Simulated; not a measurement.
# A computed series for CdGa2Se4: response to strain

Base system: CdGa2Se4 (space group I-4, No. 82).

```
CdGa2Se4
1.0
   -2.86313     2.86313     5.39049
    2.86313    -2.86313     5.39049
    2.86313     2.86313    -5.39049
Se Ga Cd
4 2 1
Direct
  0.39539   0.41686   0.53253
  0.58314   0.11567   0.97852
  0.88433   0.86285   0.46747
  0.13715   0.60461   0.02148
  0.75000   0.25000   0.50000
  0.50000   0.50000   0.00000
  0.00000   0.00000   0.00000
```

Cartesian axes are those of the cell as printed.

Strains are applied to the cell and any free atomic positions relax; under biaxial strain the out-of-plane vector relaxes too.

Computed with plane-wave PAW DFT at the PBEsol level (unnamed code 420 eV), spin-orbit coupling left out.

| biaxial strain, plane normal [001], relaxed out of plane (%) | out-of-plane strain (%) |
|---|---|
| -3 | 3.31 |
| -2.25 | ? |
| -1.5 | 1.69 |
| -0.75 | 0.86 |
| 0 | 0.00 |

Task: Fit ε⊥ = −νε + γε² (strains in %) to the rows shown and predict the withheld row.

Result: Least squares on the printed values gives ν = 1.15 (the biaxial Poisson response) and γ = -0.017 (largest residual 0.00 %); this predicts 2.51 %, and the run gives 2.51 %, in agreement.

Stability against distortions was not tested.
